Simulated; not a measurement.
Response to strain in Na2S

The parent structure is Na₂S in the anti-fluorite structure (space group Fm-3m, No. 225; a = 6.501 Å). Axes: x, y, z lie along the cube axes.

Strains are applied to the cell and any free atomic positions relax; under biaxial strain the out-of-plane vector relaxes too.

Level of theory: PBEsol, scalar-relativistic without spin-orbit coupling.

```csv
"biaxial strain, plane normal [001], relaxed out of plane (%)",out-of-plane strain (%)
0,0.00
0.5,-0.27
1,-0.57
1.5,?
2,-1.13
2.5,-1.39
3,-1.65
```

**Question.** Fit ε⊥ = −νε + γε² (strains in %) to the rows shown and predict the withheld row.

**Answer.** Least squares on the printed values gives ν = 0.58 (the biaxial Poisson response) and γ = 0.009 (largest residual 0.02 %); this predicts -0.85 %, and the run gives -0.85 %, in agreement.

No phonon test of stability was made.
